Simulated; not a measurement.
**(MgSe)6/(KF)6 rock salt (001) superlattice on KF**

A (001) superlattice of 6 layers of MgSe and 6 of KF (both in the rock salt type), in-plane lattice that of KF; the cell holds Mg6Se6K6F6. Offsets are the edge of KF less that of MgSe.

Levels used, each named beside its values: PBE (plane waves to 420 eV, PAW); HSE06 (plane waves to 420 eV, PAW). Geometries and values that name no level are of the first. Spin–orbit coupling is left out; PBE gaps are too small against experiment. Its k-point mesh 6×6×1, Fermi–Dirac width 0.01 eV. HSE06 ran on meshes of its own (5×5×4); its edges and gaps are taken over the mesh and over extra points off it, mostly where PBE has its edges.

period: 33.66 Å
in-plane lattice vector: 3.833 Å
strain of bulk MgSe held on this lattice, in plane and along the normal: -1.59 %, then +1.01 %
PBE gap of the superlattice over the mesh and listed points off it: 1.95 eV
valence offset, KF less MgSe (PBE): -2.71 eV
conduction offset, KF less MgSe (PBE): +1.56 eV
alignment (PBE): type I (straddling)
valence offset, KF less MgSe (HSE06 edges on the PBE line-up): -3.73 eV
conduction offset, KF less MgSe (HSE06 edges on the PBE line-up): +1.69 eV
alignment (HSE06 edges on the PBE line-up): type I (straddling)

```xyz
24
Lattice="3.8325 0.0000 0.0000 0.0000 3.8325 0.0000 0.0000 0.0000 33.6631" Properties=species:S:1:pos:R:3 pbc="T T T"
Mg     0.0000     0.0000     0.2214
Se     1.9163     1.9163     0.1614
Mg     1.9163     1.9163     2.9137
Se     0.0000     0.0000     2.9528
Mg     0.0000     0.0000     5.7365
Se     1.9163     1.9163     5.7143
Mg     1.9163     1.9163     8.4850
Se     0.0000     0.0000     8.5072
Mg     0.0000     0.0000    11.3078
Se     1.9163     1.9163    11.2687
Mg     1.9163     1.9163    14.0001
Se     0.0000     0.0000    14.0601
K      0.0000     0.0000    17.2213
F      1.9163     1.9163    17.0881
K      1.9163     1.9163    19.8668
F      0.0000     0.0000    19.8996
K      0.0000     0.0000    22.5918
F      1.9163     1.9163    22.5804
K      1.9163     1.9163    25.2928
F      0.0000     0.0000    25.3042
K      0.0000     0.0000    28.0178
F      1.9163     1.9163    27.9850
K      1.9163     1.9163    30.6633
F      0.0000     0.0000    30.7965
```
